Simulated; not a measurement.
**A computed series for LiOsO3: element substitutions**

Base system: LiOsO₃ (space group R3c, No. 161; a cell from a computed database, its experimental status unchecked).

```yaml
crystal:
  lattice:
    - [2.51482, 1.45193, 4.40634]
    - [-2.51482, 1.45193, 4.40634]
    - [0.00000, -2.90386, 4.40634]
  atoms:
    - { symbol: Li, position: [0.71501, 0.71501, 0.71501] }
    - { symbol: Li, position: [0.21501, 0.21501, 0.21501] }
    - { symbol: Os, position: [0.50002, 0.50002, 0.50002] }
    - { symbol: Os, position: [0.00002, 0.00002, 0.00002] }
    - { symbol: O, position: [0.38073, 0.12075, 0.75566] }
    - { symbol: O, position: [0.75566, 0.38073, 0.12075] }
    - { symbol: O, position: [0.12075, 0.75566, 0.38073] }
    - { symbol: O, position: [0.25566, 0.62075, 0.88073] }
    - { symbol: O, position: [0.88073, 0.25566, 0.62075] }
    - { symbol: O, position: [0.62075, 0.88073, 0.25566] }
```

Each row replaces one element on all its sites; cell and atoms are relaxed.

All numbers come from Kohn–Sham DFT with the PBEsol functional, run with PAW and 420 eV plane waves, no spin-orbit coupling.

Candidates:
(a) Li → Ba
(b) Li → B
(c) Os → Pb

For the base:

| Item | Result |
|---|---|
| Volume per atom | 9.65 Å³ |

**Question.** Order them by volume per atom, lowest first.

**Answer.** (b) Li → B (9.13 Å³), (c) Os → Pb (11.88 Å³), (a) Li → Ba (12.66 Å³)

The magnetic state is the one reached from the starting moments; the real material's order can differ, and small cells can't hold many antiferromagnetic ones. Stability against distortions was not tested. As relaxed here, OsBO3 and LiPbO3 are hypothetical phases, not in the database extracts checked. For BaOsO3 in this form, whether it has been made was not checked. Seeded moments were not kept for the base. No Hubbard U is applied, and correlation can decide whether such a compound is a metal. Spin-polarised in the final run: LiPbO3; the other runs are not. BaOsO3 (to Pm-3m) and OsBO3 (to R-3c) changed shape or symmetry markedly on relaxing and may have left the parent's structure type.
